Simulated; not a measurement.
# Response to strain in KBr

Take KBr in the rock salt structure (space group Fm-3m, No. 225; a = 6.549 Å) as the base. Axes: x, y, z lie along the cube axes.

Strains are applied to the cell and any free atomic positions relax.

Computed with PBEsol, scalar-relativistic without spin-orbit coupling.

Notes on the quantities. energy relative to the base: free energy F.

```
variant                      band gap  energy relative to the base  volume per atom
---------------------------  --------  ---------------------------  ---------------
base                          4.34 eV                   0 meV/atom         35.11 Å³
tensor shear ε_xy = +1.71 %   4.30 eV                +0.6 meV/atom         35.10 Å³
tensor shear ε_xy = +1.43 %   4.30 eV                +0.5 meV/atom         35.10 Å³
tensor shear ε_xy = +1.14 %         …                +0.3 meV/atom         35.11 Å³
tensor shear ε_xy = +0.57 %   4.33 eV                +0.1 meV/atom         35.11 Å³
tensor shear ε_xy = +2.00 %   4.29 eV                +0.9 meV/atom         35.10 Å³
tensor shear ε_xy = +0.29 %   4.33 eV                 0.0 meV/atom         35.11 Å³
tensor shear ε_xy = +0.86 %   4.32 eV                +0.2 meV/atom         35.11 Å³
```

Task: Complete the table.

Result: 
- tensor shear ε_xy = +1.14 %, band gap: 4.31 eV

Gaps are Kohn–Sham eigenvalue differences; semilocal functionals usually give less than the measured gap. Whether these cells are dynamically stable was not tested.
